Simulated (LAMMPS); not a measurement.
LAMMPS 22 Jul 2025, classical MD, Vashishta (SiO.1990.vashishta): SiO2, 3000 atoms.

```
Item                                                                                                        Value
-----------------------------------------------  ----------------------------------------------------------------
task                                                                                                      MD, nve
potential                                                                           Vashishta, SiO.1990.vashishta
copies of the repeat unit                                                                                   5×5×5
shape (slab and sphere leave vacuum in the box)                                                              bulk
neighbor skin                                                                                                 2 Å
neigh_modify                                                                            every 1 delay 0 check yes
newton                                                                                               on (default)
atom_modify sort (bins of 2 Å where set)                                                           1000 (default)
comm_style                                                                                        brick (default)
box                                                                                          36.5 × 36.5 × 36.5 Å
start                                            generated ideal β-cristobalite lattice, warmed in an untimed run
```

All runs start from one configuration, warmed at this fixed volume for 1000 steps under a thermostat at 600 K. The run at the shortest step has a mean temperature of 599 K and a mean pressure of -5.1 GPa.

Each run covers about 2.0 ps at constant energy (mean temperature 599 K at the shortest step); σ is the standard deviation over the printed steps. Each setting ran once; only counts and results are compared.

Steps tried: 0.5 fs, 1 fs, 2 fs, 2.5 fs, 4 fs, 5 fs, 8 fs, 10 fs, 16 fs, 20 fs, 32 fs.

Question: What is the longest step at which the total energy fluctuates by under 10 % of the kinetic energy's fluctuation?

Answer: 2.5 fs. The run fails or blows up at 8 fs, 10 fs, 16 fs, 20 fs, 32 fs.

| time step | σ(E total)/σ(E kinetic) | last minus first total energy (meV/atom) | mean temperature (K) |
|---|---|---|---|
| 0.5 fs | 0.0015 | under 0.001 | 599 |
| 1 fs | 0.0062 | +0.0064 | 598 |
| 2 fs | 0.024 | +0.013 | 595 |
| 2.5 fs | 0.040 | +0.062 | 591 |
| 4 fs | 0.14 | +0.71 | 580 |
| 5 fs | 1.9 | +21 | 600 |
| 8 fs | stops: Lost atoms | — | — |
| 10 fs | stops: Lost atoms | — | — |
| 16 fs | stops: Lost atoms | — | — |
| 20 fs | stops: Lost atoms | — | — |
| 32 fs | stops: Lost atoms | — | — |

The bar is a choice.
